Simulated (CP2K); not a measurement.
**Predicting one run from its neighbours: the energy against the mesh, BP (R3m, 2 atoms in the cell)**

```yaml
crystal:
  lattice:
    - [3.22632, 0.00000, 0.00000]
    - [1.61316, 2.79407, 0.00000]
    - [1.61316, 0.93136, 2.63428]
  atoms:
    - { symbol: B, position: [0.00633, 0.00633, 0.00633] }
    - { symbol: P, position: [0.25000, 0.25000, 0.25000] }
```

Method: CP2K with PBE, GPW, DZVP-MOLOPT-PBE-GTH basis, GTH-PBE potentials (POTENTIAL_UZH).

Base settings: CUTOFF = 400 Ry; REL_CUTOFF = 40 Ry; SMEAR/METHOD = FERMI_DIRAC; ELECTRONIC_TEMPERATURE = 580.23 K; KPOINTS/SCHEME = MONKHORST-PACK 4 4 4; GAMMA_CENTERED = T; XC_FUNCTIONAL = PBE; B/BASIS_SET = DZVP-MOLOPT-PBE-GTH-q3; B/POTENTIAL = GTH-PBE-q3; P/BASIS_SET = DZVP-MOLOPT-PBE-GTH-q5.

The last step of the ladder, which sets the zero, is KPOINTS/SCHEME = MONKHORST-PACK 16 16 16.

The starting cell has typed, rounded lattice constants, without a prior relaxation at this level. Its lattice was rescaled by up to half a per cent. One atom was moved a little off its site on purpose. Values carry the incompleteness of an atom-centred basis. Forces in the cell shown exceed 1 eV/Å.

In a gapped crystal the sum over the mesh converges exponentially with the size of the supercell that the mesh stands for: ln(ΔF) = a + b·N.

| KPOINTS/SCHEME | divisions along the first axis | F less the last step's (meV/atom) | ln of it |
|---|---|---|---|
| MONKHORST-PACK 3 3 3 | 3 | 308.49 | 5.732 |
| MONKHORST-PACK 4 4 4 | 4 | 84.01 | 4.431 |
| MONKHORST-PACK 5 5 5 | 5 | 25.59 | 3.242 |
| MONKHORST-PACK 6 6 6 | 6 | ? | ? |
| MONKHORST-PACK 7 7 7 | 7 | 2.89 | 1.061 |

Fit the line to the 4 rows given and predict the withheld one.

Means: x̄ = 4.7500, ȳ = 3.6165. Σ(x − x̄)(y − ȳ) = -10.16 and Σ(x − x̄)² = 8.750, so b = -1.161 and a = ȳ − b·x̄ = 9.1312; each further division cuts the miss by a factor of 3.2. The largest residual of the fitted rows is 0.084. At x = 6 the line gives 2.165, that is 8.71 meV/atom. The run gave 8.37 meV/atom, a miss of 0.34 meV/atom (4 %). The table is a window of a longer ladder. The rows were chosen because the form fits them, the withheld one included, so this shows the method and is no test of the form.

Left out of this page: 8 runs of the series outside the window shown, repeating another row's setting, or not comparable.
